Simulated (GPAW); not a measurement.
Input and output of a self-consistent single point for K2Te (Fm-3m, 3 atoms in the cell) (GPAW).

Method of the run: PBEsol, GPAW PAW datasets PBEsol (made by gpaw-setup) (plane waves; GPAW).

The change in words: lattice scaled by 1.015; ecut: 600 eV → 360 eV. Reference geometry:
```xyz
3
Lattice="0.0000 4.1165 4.1165 4.1165 0.0000 4.1165 4.1165 4.1165 0.0000" Properties=species:S:1:pos:R:3 pbc="T T T"
Te     0.0000     0.0000     0.0000
K      2.0583     2.0583     2.0583
K      6.1748     6.1748     6.1748
```

Reference input (self-consistent single point, DFT PBEsol, plane waves, GPAW PAW datasets PBEsol (made by gpaw-setup)): mode = pw; ecut = 600 eV; xc = PBEsol; kpts = 5 5 5; mesh shift (steps) = 0 0 0; occupations.name = fermi-dirac; occupations.width = 0.05 eV; nbands = -9; convergence.density = 1e-05 e/electron; convergence.energy = 1e-05 eV/electron; symmetry.symmorphic = false; symmetry.tolerance = 0.0005. This run's input differs from it in these lines:

```diff
@@ -5,11 +5,11 @@
 atoms = Atoms(['Te', 'K', 'K'],
-              cell=[[0.000000, 4.116500, 4.116500],
-                    [4.116500, 0.000000, 4.116500],
-                    [4.116500, 4.116500, 0.000000]],
+              cell=[[0.000000, 4.178247, 4.178247],
+                    [4.178247, 0.000000, 4.178247],
+                    [4.178247, 4.178247, 0.000000]],
               positions=[[0.000000, 0.000000, 0.000000],
-                         [2.058250, 2.058250, 2.058250],
-                         [6.174750, 6.174750, 6.174750]],
+                         [2.089123, 2.089123, 2.089123],
+                         [6.267371, 6.267371, 6.267371]],
               pbc=True)
 
-calc = GPAW(mode=PW(600),
+calc = GPAW(mode=PW(360),
             xc='PBEsol',
```

The program printed (abridged):

```
     iter     time        total  log10-change:
                         energy   eigst   dens
iter:   1 --:--:--    -9.550541
iter:   2 --:--:--    -9.434096   -1.98  -1.17
iter:   3 --:--:--    -8.931328   -1.89  -1.20
iter:   4 --:--:--    -8.930404   -3.34  -1.45
iter:   5 --:--:--    -8.921747   -2.49  -1.48
iter:   6 --:--:--    -8.917364   -3.29  -2.11
iter:   7 --:--:--    -8.915821   -3.44  -2.26
iter:   8 --:--:--    -8.915610   -4.59  -2.60
iter:   9 --:--:--    -8.915854   -4.50  -3.07
iter:  10 --:--:--    -8.915678   -4.87  -3.00
iter:  11 --:--:--    -8.915678c  -6.61  -3.91
iter:  12 --:--:--    -8.915678c  -7.76c -4.09
iter:  13 --:--:--    -8.915679c  -7.46c -4.17
iter:  14 --:--:--    -8.915679c  -8.09c -4.19
iter:  15 --:--:--    -8.915679c  -8.90c -4.56
iter:  16 --:--:--    -8.915679c  -9.00c -4.61
iter:  17 --:--:--    -8.915679c  -9.53c -4.62
iter:  18 --:--:--    -8.915679c -10.21c -4.79
iter:  19 --:--:--    -8.915679c  -9.58c -4.83
iter:  20 --:--:--    -8.915679c  -9.75c -4.97
iter:  21 --:--:--    -8.915679c -11.15c -4.99
iter:  22 --:--:--    -8.915679c  -9.65c -5.05c
Converged after 22 iterations.

Dipole moment: (-0.000000, -0.000000, -0.000000) |e|*Ang

Energy contributions relative to reference atoms: (reference = -217432.759696)

Kinetic:         +0.515875
Potential:       +0.380415
External:        +0.000000
XC:              -8.877911
Entropy (-ST):   -0.000000
Local:           -0.934058
SIC:             +0.000000
--------------------------
Free energy:     -8.915679
Extrapolated:    -8.915679

Showing only first 2 kpts
 Kpt  Band  Eigenvalues  Occupancy
  0    10      0.55478    2.00000
  0    11      0.55478    2.00000
  0    12      2.54756    0.00000
  0    13      5.50967    0.00000

  1    10      0.55284    2.00000
  1    11      0.55285    2.00000
  1    12      3.42694    0.00000
  1    13      5.06661    0.00000

Fermi level: 1.67691

Gap: 1.963 eV
Transition (v -> c):
   [... lines left out ...]
Direct gap: 1.993 eV
Transition at: (s=0, k=0, n=11, [0.00, 0.00, 0.00])
Energy (eV): -8.915679

Forces in eV/Ang:
  0 Te   -0.00000   -0.00000   -0.00000
  1 K    -0.00000    0.00000   -0.00000
  2 K    -0.00000    0.00000    0.00000

Stress tensor:
     0.014053     0.000000    -0.000000
     0.000000     0.014053    -0.000000
    -0.000000    -0.000000     0.014053
Stress (GPa, Voigt): [ 2.2515  2.2515  2.2515 -0.     -0.      0.    ]
```

The run converged in 22 iterations. GPAW prints stress with tension positive. Against the reference run the free energy rises by 93.4 meV/atom. This mixes the stretch with the larger basis-set error at 360 eV, so it isn't the energy cost of the stretch alone.

At such cutoffs GPAW's stress carries a finite-basis (Pulay) error, which enters relaxed cells too; its log prints stress with tension positive.

The starting cell comes from a database of published, mostly measured structures (it also holds non-ambient and calculated ones), without a prior relaxation at this level. For this run, on top of that: lattice scaled by 1.015. Spin-orbit coupling is off. The log's gap is taken between levels at the points of this 5 × 5 × 5 mesh only.
